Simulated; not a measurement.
BN (wurtzite, the less common polytype), cut as (10-10) film, 2 layers, bare; geometry relaxed with PBE. The relaxation kept the symmetry of its start, so a lower minimum of less symmetry isn't excluded. The in-plane lattice is held at the bulk value. On relaxing, the film came apart into two separate flat honeycomb BN sheets, so the gaps are those of strained, graphite-like layers and not of wurtzite BN. The smallest surface cell admits no reconstruction that needs a larger one. With PBE the gap on the k-mesh of the run is 4.49 eV. k-points: Γ-centred 10×6×1 mesh; occupations: Fermi-Dirac, 0.020 eV; spin polarisation not allowed. Scalar-relativistic, no spin-orbit coupling.

Question: What gap does the program with HSE06 give on the same geometry and mesh?

Answer: 5.51 eV, wider by 1.02 eV.
